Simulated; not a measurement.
# A computed series for AlN: pressure series

Base system: AlN in the rock salt structure (space group Fm-3m, No. 225; a = 4.045 Å; a model cell, its experimental status unchecked).

Cell and atoms are relaxed at each pressure.

Method: PBEsol (PAW; 420 eV plane waves; spin-orbit coupling left out).

| case | electron mass | shortest interatomic distance | smallest direct gap |
|---|---|---|---|
| base | 0.58 mₑ along k, 0.33 mₑ across (at X) | 2.023 Å | 5.63 eV |
| pressure −2 GPa | not resolved along k, 0.33 mₑ across (at X) | 2.028 Å | 5.52 eV |
| pressure −1 GPa | 0.58 mₑ along k, 0.33 mₑ across (at X) | 2.025 Å | 5.57 eV |
| pressure 0.3 GPa | 0.58 mₑ along k, 0.33 mₑ across (at X) | 2.022 Å | 5.64 eV |
| pressure 0.7 GPa | 0.58 mₑ along k, 0.34 mₑ across (at X) | 2.021 Å | 5.67 eV |
| pressure 1.5 GPa | 0.58 mₑ along k, 0.34 mₑ across (at X) | 2.019 Å | 5.71 eV |
| pressure 3 GPa | 0.58 mₑ along k, 0.34 mₑ across (at X) | 2.015 Å | 5.79 eV |
| pressure 5 GPa | 0.59 mₑ along k, 0.34 mₑ across (at X) | 2.010 Å | 5.89 eV |
| pressure 7.5 GPa | 0.59 mₑ along k, 0.34 mₑ across (at X) | 2.004 Å | 6.02 eV |
| pressure 10 GPa | 0.59 mₑ along k, 0.34 mₑ across (at X) | 1.999 Å | 6.14 eV |

Load acts through the strain it causes; cell and atoms are relaxed under it. Masses are band curvatures over ±0.01 Å⁻¹ around the edge. Along k means along the line from Γ to the band edge. Whether these cells are dynamically stable was not tested. Competing high-pressure phases were not computed. The base started in Pnma and relaxed to Fm-3m at this level. This is not the structure that AlN has at room temperature and ambient pressure.
